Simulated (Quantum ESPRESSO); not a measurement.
Several settings converged on Ni (Fm-3m, 1 atom in the cell)

```xyz
1
Lattice="0.0000 1.7547 1.7547 1.7547 0.0000 1.7547 1.7547 1.7547 0.0000" Properties=species:S:1:pos:R:3 pbc="T T T"
Ni     0.0000     0.0000     0.0000
```
Moments meant for the start (each program seeds them in its own way; μB, in the order of the atoms Ni): 1.0.

Base method: PBE, PSlibrary PAW (PBE) pseudopotentials (plane waves; Quantum ESPRESSO).

Base settings: ecutwfc = 50 Ry; ecutrho = 300 Ry; occupations = smearing; smearing = gauss; degauss = 0.0073499 Ry; nspin = 2; potentials = {Ni: Ni.pbe-n-kjpaw_psl.1.0.0.UPF}; K_POINTS = automatic 16 16 16 0 0 0; conv_thr = 1e-10 Ry; mixing_beta = 0.3.

**The width of Fermi-Dirac smearing**

In this ladder: smearing = fd; K_POINTS = automatic 26 26 26 0 0 0.

Narrow widths need finer meshes than wide ones, so the last steps can hold mesh noise.

Only quantities that move along the ladder and can be compared are tabulated; pressure and forces are left out, as mesh noise rules them at narrow widths.

Wide Fermi-Dirac smearing quenches the moment: the three widest runs end non-magnetic, so the steps in energy between rows also hold the loss of magnetism.

| degauss | free energy less the last step's (meV/atom) | energy extrapolated to zero width less the last step's (meV/atom) | net moment (μB/atom) |
|---|---|---|---|
| 0.073499 Ry | -1972.67 | -351.14 | 0.000 |
| 0.036749 Ry | -608.75 | -81.52 | 0.000 |
| 0.02205 Ry | -236.07 | -6.51 | 0.000 |
| 0.0147 Ry | -99.84 | 0.44 | 0.490 |
| 0.0073499 Ry | -20.50 | -0.96 | 0.630 |
| 0.0036749 Ry | 0.00 | 0.00 | 0.640 |

Widest degauss that holds the energy extrapolated to zero width within 2 meV/atom of the last step, with all finer ones: 0.0147 Ry; the step before is off by 6.5 meV/atom.

Widest degauss that holds the free energy within 5 meV/atom: not settled: the last two steps still differ by 21 meV/atom, over half the tolerance, so the ladder does not show it.

Widest degauss that holds the net moment within 0.05 μB/atom of the last step, with all finer ones: 0.0073499 Ry; the step before is off by 0.15 μB/atom.

**The width of cold smearing**

In this ladder: smearing = cold; K_POINTS = automatic 26 26 26 0 0 0.

Narrow widths need finer meshes than wide ones, so the last steps can hold mesh noise.

Only quantities that move along the ladder and can be compared are tabulated; pressure and forces are left out, as mesh noise rules them at narrow widths.

```csv
degauss,free energy less the last step's (meV/atom),net moment (μB/atom)
0.02205 Ry,-2.85,0.680
0.0147 Ry,-2.03,0.640
0.0073499 Ry,-0.32,0.650
0.0036749 Ry,0.00,0.660
```

Widest degauss that holds the free energy within 1 meV/atom of the last step, with all finer ones: 0.0073499 Ry; the step before is off by 2.0 meV/atom.

On the base run: the starting cell has typed, rounded lattice constants, without a prior relaxation at this level. Its lattice was rescaled by up to half a per cent. With one magnetic atom in the cell only a parallel order is possible.

Left out of this page: 4 runs of the series outside the window shown, repeating another row's setting, or not comparable; 2 runs of the series unsound by tests on forces, stress, charge or solver warnings.
